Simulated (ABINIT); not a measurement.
ABINIT run on PtAl2 (P1, 3 atoms in the cell): self-consistent single point.

Level of theory: PBE, norm-conserving pseudopotentials (PseudoDojo nc-sr-05 PBE standard) (plane waves; ABINIT).

The change in words: lattice scaled by 0.97; ecut: 42 Ha → 25 Ha. Reference geometry:
```
PtAl2
1.0
    0.00000     2.95500     2.95500
    2.95500     0.00000     2.95500
    2.95500     2.95500     0.00000
Al Pt
2 1
Direct
  0.25649   0.25044   0.25183
  0.73583   0.75308   0.75728
  0.00768   0.99648   0.99089
```

Reference input (self-consistent single point, DFT, PBE, plane waves, norm-conserving pseudopotentials (PseudoDojo nc-sr-05 PBE standard)): pseudos = [Al.upf, Pt.upf]; ecut = 42 Ha; occopt = 6; tsmear = 0.1 eV; ngkpt = 5 5 5; nshiftk = 1; shiftk = 0 0 0; potentials = PseudoDojo nc-sr-05 PBE standard; nband = 17; kptopt = 1; nstep = 80; tolvrs = 1e-12. This run's input differs from it in these lines:

```diff
@@ -5,5 +5,5 @@
 rprim
-         0.0000000000    5.5841406983    5.5841406983
-         5.5841406983    0.0000000000    5.5841406983
-         5.5841406983    5.5841406983    0.0000000000
+         0.0000000000    5.4166164773    5.4166164773
+         5.4166164773    0.0000000000    5.4166164773
+         5.4166164773    5.4166164773    0.0000000000
 natom 3
@@ -16,3 +16,3 @@
          0.0076850000    0.9964780000    0.9908870000
-ecut 42
+ecut 25
 occopt 6
```

Output (repeated stretches shortened):

```
--- !BeginCycle
solver: {iscf: 7, nstep: 80, nline: 4, wfoptalg: 0, }
tolerances: {tolvrs: 1.00E-12, }
...

     iter   Etot(hartree)      deltaE(h)  residm     vres2
 ETOT  1  -135.14372931007    -1.351E+02 1.329E-01 1.687E+02
 ETOT  2  -135.16639464399    -2.267E-02 4.476E-02 3.462E+02
 ETOT  3  -135.26676723763    -1.004E-01 7.225E-03 1.887E+00
 ETOT  4  -135.26728536583    -5.181E-04 4.671E-03 1.845E-02
 ETOT  5  -135.26728870990    -3.344E-06 2.077E-03 4.699E-03
   [... 3 lines left out ...]
 ETOT  9  -135.26728978413    -8.185E-11 4.556E-04 3.225E-08
 ETOT 10  -135.26728978413    -6.452E-12 7.835E-04 2.113E-11
 ETOT 11  -135.26728978413    -6.537E-13 3.684E-04 3.623E-12
 ETOT 12  -135.26728978413     6.253E-13 5.722E-04 8.233E-14
 At SCF step   12       vres2   =  8.23E-14 < tolvrs=  1.00E-12 =>converged.

 Cartesian components of stress tensor (hartree/bohr^3)
  sigma(1 1)=  3.99377558E-05  sigma(3 2)= -4.28230466E-05
  sigma(2 2)=  3.13360168E-05  sigma(3 1)=  8.28456893E-05
  sigma(3 3)=  3.23894949E-05  sigma(2 1)=  9.03251259E-05

 ----iterations are completed or convergence reached----

 reduced coordinates (array xred) for    3 atoms
       0.256487000000      0.250439000000      0.251830000000
       0.735828000000      0.753083000000      0.757283000000
       0.007685000000      0.996478000000      0.990887000000
 cartesian forces (eV/Angstrom) at end:
    1     -0.22995364564804    -0.23014146097348    -0.09273991772211
    2     -0.47457877477283     0.22782047988548     0.37525060863487
   [... lines left out ...]
 Fermi (or HOMO) energy (hartree) =   0.36984   Average Vxc (hartree)=  -0.41305
   [... lines left out ...]
total_energy        : -1.35267289784133E+02
total_energy_eV     : -3.68081014601791E+03
band_energy         : -1.30271036989029E+01
...

-Cartesian components of stress tensor (GPa)         [Pressure= -1.0166E+00 GPa]
- sigma(1 1)=  1.17500915E+00  sigma(3 2)= -1.25989732E+00
- sigma(2 2)=  9.21937288E-01  sigma(3 1)=  2.43740392E+00
- sigma(3 3)=  9.52931680E-01  sigma(2 1)=  2.65745650E+00

 Calculation completed.
```

The run converged in 12 iterations. Against the reference run the free energy goes up by 490 meV/atom, the pressure goes from 2.81 to -1.02 GPa and the largest force goes from 0.526 to 0.759 eV/Å. These differences mix the compression with the lower cutoff. Compression alone would raise the pressure: its fall is an artefact of the too small basis at 25 Ha (Pulay stress), and the energy difference isn't a pure compression energy either.

The starting cell has typed, rounded lattice constants, without a prior relaxation at this level. Its atoms were displaced at random from the sites of space group no. 225. For this run, on top of that: lattice scaled by 0.97. Spin polarisation is off.

Cost on one core of a shared machine: roughly 4 min.
